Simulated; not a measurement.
# HfC (model structure, F-43m, No. 216, 2 atoms in the cell): smallest direct gap on the k points sampled by level of theory

No measured value is used here.

| level (code) | value (eV) | cell (Å³/atom) |
|---|---|---|
| LDA | 0.21 | 15.21 |
| PBEsol+SOC | 0.16 | 15.59 |
| r²SCAN+SOC | 0.40 | 15.59 |
| dielectric-dependent PBEsol hybrid | 0.39 | 15.59 |
| HSE06+SOC | [?] | 15.59 |

### Question
Complete the blanks.

### Answer

- HSE06+SOC, value (eV): 0.73

At these levels the smallest gap is indirect and lower: PBEsol+SOC 0.08 eV. Computed values are for a static lattice. Spin–orbit coupling is included only where a level's name says +SOC; with heavier elements it mostly lowers gaps and can invert bands.  The dielectric-dependent PBEsol hybrid took an exact-exchange fraction of 0.045 (1/ε∞ as computed). Values are at the PBEsol cell; LDA at the level's own equilibrium cell. Cutoffs and k meshes differ between the levels. The program's density-functional and Hartree–Fock values are scalar-relativistic unless marked +SOC, with PAW data made under PBE.

A model structure was made by putting elements into a prototype or built by hand; it is no filed structure, need not be a known phase, and can be a saddle point held by its symmetry.
